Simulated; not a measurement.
The reference is BeSe in the zinc blende structure (space group F-43m, No. 216).

```
CELL_PARAMETERS angstrom
      0.00000     2.56445     2.56445
      2.56445     0.00000     2.56445
      2.56445     2.56445     0.00000
ATOMIC_POSITIONS crystal
  Be 0.00000 0.00000 0.00000
  Se 0.25000 0.25000 0.25000
```

Cartesian axes are those of the cell as printed.

Level of theory: PBEsol (plane waves to 420 eV, PAW, no spin-orbit coupling).

Base values:

| Property | Value |
|---|---|
| Pressure | 0.00 GPa |
| Valence-band top at Γ | 0.00, 0.00, 0.00 eV |
| Shortest interatomic distance | 2.221 Å |
| Smallest direct gap | 4.28 eV |

The change: tensor shear ε_xy = +0.57 % (engineering shear γ = 0.0114), atoms relaxed at fixed cell.

Q: What happens to the pressure, valence-band top at Γ, energy relative to the base, shortest interatomic distance and smallest direct gap?

A: The pressure (mean of the normal stresses, compression positive) is still 0.00 GPa; the valence-band top at Γ (three highest levels, from the VBM) becomes 0.00, -0.05, -0.09 eV (base: 0.00, 0.00, 0.00 eV); the energy grows by 0.5 meV/atom; the shortest interatomic distance shrinks by 0.0044 Å (2.221 Å → 2.216 Å); the smallest direct gap falls by 0.06 eV (4.28 eV → 4.22 eV).

The cells carry an imposed strain or load. No phonon test of stability was made.

The program is a quantum-chemistry and plane-wave code.
